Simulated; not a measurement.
Step 1 of the relaxation of H interstitial started on O in wurtzite ZnO, charge +1: positions (Å) and forces (eV/Å). Method: PBE, PAW (plane waves to 420 eV). Γ-point k-points, no spin polarisation. The relaxation began from host sites, with small random moves. Other starts of this defect can end lower.

```
193
Lattice="13.1180 0.0000 0.0000 0.0000 11.3605 0.0000 0.0000 0.0000 15.8814" Properties=species:S:1:pos:R:3:forces:R:3 pbc="T T T"
Zn    -0.0374     1.9388     5.2972    0.3033   -0.2184    0.5031
Zn     0.0281     3.7753     2.5870   -0.2897    2.1306    1.0864
Zn     1.6655     0.8933     2.6298    2.4473   -0.3440    1.3035
Zn     1.6417     4.7364     5.2939    0.0735    0.0868    0.1208
O     -0.0412     1.8563     2.0211    0.8661    0.8271    0.2313
O      0.0016     3.7779     4.6467    0.0351    0.0932   -0.8643
O      1.5818     0.9313     4.6484    0.2437    0.2893   -0.7207
O      1.6425     4.7382     2.0059   -0.3242   -0.4582   -0.1636
Zn     0.0016     1.8983    10.5868    0.0353   -0.1209   -0.0879
Zn    -0.0065     3.7845     7.9383    0.0241    0.0013    0.0940
Zn     1.6474     0.9437     7.9290   -0.0313   -0.0019    0.1610
Zn     1.6473     4.7296    10.5825   -0.0492    0.0466   -0.0669
O      0.0062     1.8871     7.2932   -0.0334    0.0944   -0.0843
O      0.0021     3.7785     9.9425   -0.0011    0.0566   -0.0253
O      1.6455     0.9397     9.9403   -0.0593    0.1146   -0.0191
O      1.6332     4.7364     7.2979   -0.0150   -0.0622   -0.1488
Zn     0.0039     1.9029    15.9323    0.2646    0.8418   -3.6135
Zn    -0.0051     3.7942    13.2252   -0.0180   -0.0247   -0.5747
Zn     1.6448     0.9445    13.2334   -0.0200    0.0034   -0.2217
Zn     1.6397     4.7321    15.8643    0.1963    0.1993   -0.1804
O     -0.0008     1.8956    12.5949   -0.0051   -0.0350    0.1577
O      0.0065     3.8163    15.1813   -0.0281   -0.7520    1.1170
O      1.6148     0.8934    15.2457   -0.1220    0.8001    0.6475
O      1.6351     4.7260    12.5871    0.0287    0.0795    0.1021
Zn    -0.0056     7.5674     5.2891   -0.0254    0.0680    0.0899
Zn     0.0514     9.4608     2.6085   -0.6552   -0.3242    0.4400
Zn     1.6451     6.6342     2.6394    0.0160    0.1471    0.1763
Zn     1.6461    10.4087     5.2896   -0.0491   -0.1518    0.2729
O      0.0082     7.5767     2.0009   -0.0403    0.0030   -0.0604
O     -0.0019     9.4757     4.6461    0.0021    0.0269   -0.3617
O      1.6309     6.6282     4.6444    0.0496   -0.0511   -0.0844
O      1.6421    10.3908     1.9433   -0.1885    0.7821    0.5163
Zn    -0.0017     7.5805    10.5849    0.0237   -0.1158   -0.0911
Zn    -0.0066     9.4617     7.9299    0.0763    0.0637    0.1040
Zn     1.6450     6.6305     7.9261   -0.0105   -0.0007    0.1628
Zn     1.6451    10.4182    10.5738   -0.0109   -0.0366    0.0137
O      0.0068     7.5754     7.2980   -0.0929   -0.0279   -0.1559
O      0.0088     9.4657     9.9408   -0.0550    0.0093   -0.0412
O      1.6434     6.6195     9.9355   -0.0123    0.0759    0.0416
O      1.6404    10.4217     7.2969   -0.0255   -0.1137   -0.1438
Zn     0.0050     7.5811    15.8738   -0.1296    0.1244   -0.2278
Zn     0.0081     9.4709    13.2273   -0.0701   -0.0745   -0.0561
Zn     1.6354     6.6241    13.2337    0.0190   -0.0029   -0.1927
Zn     1.6726    10.3647    15.8625   -0.0822    0.0710   -0.5465
O     -0.0056     7.5687    12.5911    0.1146    0.0923    0.0796
O      0.0217     9.5228    15.2355   -0.4051   -0.5078    0.1678
O      1.6464     6.6213    15.2357   -0.1108    0.0275    0.1554
O      1.6320    10.4132    12.5907    0.1547    0.0595    0.0221
Zn     3.2757     1.8945     5.2937    0.0259   -0.0515    0.0550
Zn     3.2711     3.7900     2.6395    0.4354    0.2813    0.2517
Zn     4.9187     0.9540     2.6441    0.3629   -0.1369    0.0321
Zn     4.9278     4.7309     5.2847    0.0353    0.0543    0.1326
O      3.3213     1.9277     1.9724   -1.0222   -0.4490    0.5749
O      3.2797     3.7897     4.6540   -0.1167   -0.1260   -0.1934
O      4.9198     0.9434     4.6371   -0.1934    0.1139   -0.0066
O      4.9212     4.7357     1.9901   -0.1843   -0.0103    0.1631
Zn     3.2852     1.8882    10.5841   -0.0523    0.0169   -0.0853
Zn     3.2728     3.7861     7.9265    0.0625    0.0281    0.1401
Zn     4.9171     0.9552     7.9347    0.0992   -0.1226    0.0795
Zn     4.9121     4.7305    10.5841    0.1024   -0.0180   -0.0778
O      3.2855     1.8877     7.2956   -0.1197    0.0851   -0.1951
O      3.2747     3.7798     9.9425    0.0386   -0.0009   -0.0894
O      4.9213     0.9535     9.9447   -0.0295   -0.1038   -0.0727
O      4.9212     4.7270     7.2981   -0.1064    0.0457   -0.1294
Zn     3.2736     1.9367    15.9143    0.2152   -0.4209   -0.8331
Zn     3.2712     3.7835    13.2268    0.1308    0.0397   -0.1238
Zn     4.9171     0.9391    13.2306    0.0751    0.1459   -0.1095
Zn     4.9264     4.7293    15.8768    0.1341    0.0709   -0.0835
O      3.2754     1.8983    12.5797   -0.0605   -0.0831    0.2324
O      3.2815     3.7874    15.2418   -0.1737    0.0522    0.0021
O      4.9175     0.9471    15.2243   -0.2626    0.0584    0.2624
O      4.9252     4.7269    12.5858   -0.1530    0.0585    0.1049
Zn     3.2796     7.5731     5.2946    0.0363   -0.0341   -0.0280
Zn     3.2850     9.4742     2.6378    0.4011   -0.2240    0.1698
Zn     4.9205     6.6340     2.6442    0.1310   -0.0756    0.0319
Zn     4.9156    10.4116     5.2777    0.1933    0.0107    0.1952
O      3.2779     7.5762     2.0072   -0.0974    0.0936   -0.0202
O      3.2863     9.4728     4.6460   -0.2036   -0.0292   -0.2200
O      4.9214     6.6250     4.6540   -0.1483   -0.0190   -0.1162
O      4.9231    10.4220     1.9978   -0.2441    0.0385   -0.0152
Zn     3.2879     7.5760    10.5817   -0.0331   -0.0327   -0.0745
Zn     3.2871     9.4632     7.9298   -0.0117    0.0884    0.0690
Zn     4.9206     6.6319     7.9251    0.0256   -0.0616    0.1050
Zn     4.9281    10.4146    10.5781   -0.0129    0.0272   -0.0127
O      3.2771     7.5792     7.2856    0.0095   -0.0412   -0.0099
O      3.2832     9.4747     9.9368    0.0276   -0.0890    0.0292
O      4.9266     6.6216     9.9387   -0.0582    0.0412   -0.0273
O      4.9159    10.4218     7.2896    0.0289   -0.0231   -0.0683
Zn     3.2785     7.5698    15.8813    0.1352   -0.0302   -0.1072
Zn     3.2789     9.4607    13.2201    0.0257    0.0234   -0.1097
Zn     4.9228     6.6253    13.2344    0.0210   -0.0570   -0.0844
Zn     4.9140    10.4096    15.8672    0.1221    0.0990   -0.0548
O      3.2802     7.5658    12.5902   -0.0298    0.0389    0.0579
O      3.2717     9.4687    15.2372    0.2907   -0.2412   -0.0641
O      4.9205     6.6248    15.2418   -0.0991    0.0159    0.0147
O      4.9188    10.4219    12.5903   -0.0630   -0.1628   -0.0116
Zn     6.5598     1.8977     5.2778    0.0494   -0.0256    0.1249
Zn     6.5639     3.7943     2.6377   -0.0216   -0.0003   -0.0253
Zn     8.1955     0.9501     2.6310   -0.1102   -0.1130    0.0769
Zn     8.1973     4.7247     5.2869    0.0334    0.1773    0.0659
O      6.5563     1.9000     1.9929    0.0064   -0.0426    0.0852
O      6.5630     3.7913     4.6389   -0.0498   -0.0857   -0.0056
O      8.2060     0.9423     4.6423   -0.0002    0.0700   -0.1211
O      8.1934     4.7409     1.9994    0.1106   -0.0608   -0.0430
Zn     6.5514     1.8962    10.5755    0.1532   -0.0136    0.0977
Zn     6.5515     3.7821     7.9314    0.0719   -0.0113    0.0994
Zn     8.1988     0.9518     7.9251   -0.0089   -0.1250    0.1029
Zn     8.2006     4.7412    10.5752   -0.0549   -0.0644    0.0328
O      6.5606     1.8848     7.2935   -0.0396    0.0722   -0.1672
O      6.5657     3.7807     9.9393   -0.0828    0.0855   -0.0114
O      8.2059     0.9465     9.9338   -0.0248    0.0583   -0.0004
O      8.1973     4.7258     7.2965   -0.0051    0.0484   -0.1104
Zn     6.5560     1.8851    15.8753    0.0341    0.1012   -0.1492
Zn     6.5584     3.7914    13.2341    0.0797   -0.1169   -0.1665
Zn     8.2072     0.9468    13.2293   -0.1434    0.0236   -0.0843
Zn     8.2058     4.7366    15.8687   -0.1444    0.0627   -0.0183
O      6.5625     1.8870    12.5912   -0.0412    0.0560   -0.0038
O      6.5604     3.7883    15.2244    0.0061   -0.0387    0.2012
O      8.2019     0.9538    15.2287    0.2769    0.0144    0.2303
O      8.2070     4.7301    12.5856   -0.0307    0.0532    0.0423
Zn     6.5563     7.5694     5.2782    0.0764    0.0928    0.1162
Zn     6.5510     9.4646     2.6421    0.0913   -0.0345    0.0115
Zn     8.2038     6.6268     2.6313   -0.0875    0.0146    0.1106
Zn     8.2062    10.4128     5.2807   -0.1180   -0.0367    0.1080
O      6.5622     7.5758     2.0068   -0.0914   -0.0015   -0.0703
O      6.5587     9.4707     4.6373   -0.0003    0.0020    0.0475
O      8.1963     6.6352     4.6434    0.0938   -0.1204   -0.0096
O      8.1958    10.4059     1.9959    0.0322    0.1865   -0.0018
Zn     6.5615     7.5822    10.5790    0.0318   -0.1030   -0.0908
Zn     6.5638     9.4718     7.9386   -0.0602   -0.0346   -0.0964
Zn     8.2066     6.6283     7.9285   -0.1322   -0.0207    0.0516
Zn     8.2026    10.4215    10.5770    0.0129   -0.0169    0.0200
O      6.5506     7.5752     7.2895    0.1085    0.0052   -0.0351
O      6.5637     9.4658     9.9317   -0.0154    0.0546    0.0965
O      8.2070     6.6234     9.9406   -0.0921    0.0789   -0.0587
O      8.1997    10.4053     7.2899    0.0586    0.0830   -0.0743
Zn     6.5540     7.5811    15.8729    0.0851   -0.0875    0.0439
Zn     6.5548     9.4596    13.2236    0.0778    0.0699   -0.0620
Zn     8.1935     6.6317    13.2208    0.0952   -0.0628   -0.0174
Zn     8.1924    10.4180    15.8684   -0.0285   -0.0312   -0.0679
O      6.5618     7.5701    12.5785   -0.0791    0.0391    0.0852
O      6.5525     9.4609    15.2314   -0.0016    0.1032    0.0374
O      8.1978     6.6351    15.2297    0.0171   -0.0341    0.0563
O      8.1978    10.4225    12.5888    0.0240   -0.1319    0.0250
Zn     9.8370     1.9022     5.2869   -0.3422    0.0837    0.1502
Zn     9.8336     3.7840     2.6317   -0.2684    0.4314    0.2525
Zn    11.5333     0.9466     2.6626   -3.9296   -1.0643    1.7597
Zn    11.4746     4.7339     5.2939   -0.1536    0.0715   -0.0113
O      9.8216     1.9503     1.9886    0.7783   -0.8235    0.3142
O      9.8390     3.7791     4.6407    0.0823    0.1254   -0.0843
O     11.4777     1.0038     4.6636    0.1045   -0.5176   -0.6744
O     11.4699     4.7371     1.9996    0.6166   -0.5426   -0.0502
Zn     9.8437     1.8985    10.5846   -0.0332   -0.0406   -0.1560
Zn     9.8313     3.7821     7.9351    0.0081    0.0315    0.0165
Zn    11.4791     0.9506     7.9245   -0.0451   -0.0252    0.1956
Zn    11.4775     4.7246    10.5785   -0.0035    0.0739   -0.0376
O      9.8346     1.8930     7.2843    0.1136   -0.0038   -0.0286
O      9.8363     3.7915     9.9320    0.0645   -0.0791    0.0369
O     11.4855     0.9415     9.9408   -0.0207    0.0380   -0.0428
O     11.4794     4.7346     7.2835    0.0112   -0.0976   -0.0111
Zn     9.8789     1.8754    15.9138   -0.5526    0.2016   -0.5528
Zn     9.8424     3.7937    13.2307   -0.0620    0.0051   -0.0779
Zn    11.4753     0.9553    13.2265    0.0020   -0.0770   -0.3101
Zn    11.4821     4.7332    15.8651   -0.2734    0.1874   -0.1613
O      9.8335     1.8981    12.5802    0.2280   -0.0235    0.2260
O      9.8335     3.7846    15.2403    0.2822   -0.2076    0.0800
O     11.5156     0.9099    15.2625    0.1837    1.1427    0.1224
O     11.4794     4.7422    12.5835    0.0074   -0.0977    0.0797
Zn     9.8432     7.5790     5.2803   -0.1396   -0.0718    0.1097
Zn     9.8301     9.4701     2.6399   -0.3715   -0.3100    0.1157
Zn    11.4818     6.6222     2.6455   -0.1354    0.2374   -0.0048
Zn    11.4770    10.4197     5.2923   -0.0140   -0.0301    0.0624
O      9.8321     7.5697     1.9937    0.2578    0.0701    0.0465
O      9.8460     9.4671     4.6406    0.0998    0.1181   -0.0474
O     11.4738     6.6255     4.6378    0.1050   -0.0664   -0.0033
O     11.4237    10.4042     1.9756    1.0793    0.8194    0.2958
Zn     9.8392     7.5670    10.5855   -0.0069    0.0543   -0.0607
Zn     9.8457     9.4684     7.9274   -0.1502   -0.0929    0.1694
Zn    11.4762     6.6194     7.9282    0.0247    0.0708    0.1576
Zn    11.4792    10.4063    10.5845    0.0039    0.0317   -0.0982
O      9.8412     7.5652     7.2928    0.0531    0.0966   -0.1153
O      9.8405     9.4639     9.9475    0.0148   -0.0049   -0.1042
O     11.4722     6.6219     9.9438    0.1310   -0.0100   -0.0784
O     11.4696    10.4115     7.2933    0.1303    0.0989   -0.1522
Zn     9.8415     7.5813    15.8696   -0.0802   -0.0262   -0.0531
Zn     9.8468     9.4698    13.2285   -0.1179   -0.0276   -0.1529
Zn    11.4746     6.6327    13.2204   -0.0251   -0.0222   -0.0465
Zn    11.4620    10.4707    15.8637   -0.0537   -1.2400   -0.1836
O      9.8472     7.5754    12.5850   -0.1056    0.0359    0.0913
O      9.8397     9.4703    15.2249    0.1071    0.1189    0.1712
O     11.4735     6.6213    15.2277    0.1970    0.0674    0.1716
O     11.4862    10.4099    12.5851   -0.0166    0.1836    0.1842
H     -0.0583     0.9522     1.6787    0.3482   -1.7078   -0.7016
```

The cell's energy here lies 2.32 eV above the relaxed end, reached after 9 steps.
